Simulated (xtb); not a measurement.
xtb 6.7.1, GFN1-xTB: Hf(O)(Me)(Cp) ([CH3][Hf+]=[O].c1cc[cH-]c1), 16 atoms. The geometry is a generated start, not checked to be a minimum at this level.

```
Property                  Result
-----------------  -------------
run flags                 --grad
method                  GFN1-xTB
--acc                1 (default)
--etemp (K)        300 (default)
basis functions               54
valence electrons             42
```

```xyz
16

Hf     0.8894     0.3627     0.3065
O      2.4904     0.8632    -0.1208
C      0.7111     0.8222     2.4364
H      0.1372     0.0700     2.9896
H      0.2215     1.7909     2.5982
H      1.6986     0.8914     2.9018
C     -1.3503    -0.6433    -0.1745
C     -0.3610    -1.5502    -0.6135
C      0.3388    -0.9431    -1.6874
C     -0.2041     0.3474    -1.8874
C     -1.2436     0.5348    -0.9408
H     -2.1334    -0.8627     0.5373
H     -0.3031    -2.5942    -0.3328
H      1.0509    -1.4322    -2.3382
H      0.0184     0.9970    -2.7234
H     -1.9607     1.3461    -0.9510
```

Charge 0 and multiplicity 1 are set for this test and not shown to be the ground state.

One run each on 1 thread. Values of broydamp tried: 0.02, 0.05, 0.1, 0.2, 0.4 (default), 0.6, 0.8, 1.

### Question
How does the count of SCC iterations change with broydamp, and where is it least?

### Answer
Fewest SCC iterations, within one of each other: 0.1 with 15, 0.2 with 14, 0.4 (default) with 14, 0.6 with 15. The count rises to 31 at 0.02. All converge to one solution.

```json
[
 {"broydamp": "0.02", "SCC iterations": "31", "end": "same solution"},
 {"broydamp": "0.05", "SCC iterations": "17", "end": "same solution"},
 {"broydamp": "0.1", "SCC iterations": "15", "end": "same solution"},
 {"broydamp": "0.2", "SCC iterations": "14", "end": "same solution"},
 {"broydamp": "0.4 (default)", "SCC iterations": "14", "end": "same solution"},
 {"broydamp": "0.6", "SCC iterations": "15", "end": "same solution"},
 {"broydamp": "0.8", "SCC iterations": "17", "end": "same solution"},
 {"broydamp": "1", "SCC iterations": "17", "end": "same solution"}
]
```
